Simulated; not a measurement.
BP (I-4m2), PBEsol with spin-orbit coupling, rigid bands: Condition of this run: uniaxial stress zz = 1 GPa (compression positive) (the target of the relaxation). band gap 1.05 eV, N_c = 1.80e19 cm⁻³ and N_v = 1.46e19 cm⁻³ at 300 K, conductivity masses along x (a = (0.00, 2.26, 2.25) Å; b = (2.26, 0.00, 2.25) Å; c = (2.26, 2.26, 0.00) Å) of 0.264 mₑ (electrons) and 0.425 mₑ (holes). Take k_BT = 0.02585 eV.

### Question
What thermal injection velocity √(2k_BT/πm) limits a ballistic channel along the direction named?

### Answer
1.05e7 cm/s for electrons and 8.25e6 cm/s for holes, a ratio of √(m_h/m_e) = 1.27, for dilute carriers.

### Question
Find the intrinsic carrier density and the intrinsic Fermi level.

### Answer
n_i = √(N_c N_v) exp(−E_g/2k_BT) = 1.62e19 × exp(−20.31) = 2.5e10 cm⁻³. The level lies (k_BT/2) ln(N_v/N_c) = -3 meV from mid-gap (positive towards the conduction band). Each 0.1 eV added to the gap lowers n_i by a factor of 6.9.

### Question
A film of it is 5 nm thick, with its normal along the direction named. Estimate the confinement energies in an infinite well.

### Answer
ħ²π²/(2m t²) = 0.376 eV·nm²/(m/mₑ × t²) gives 57.0 meV for electrons and 35.4 meV for holes, so the gap would widen to about 1.14 eV. Finite barriers and nonparabolic bands lower this, and with several valleys or bands the heaviest mass along the normal sets the lowest level, not this average.

Rigid, parabolic bands with the computed gap; masses take one relaxation time for all states.
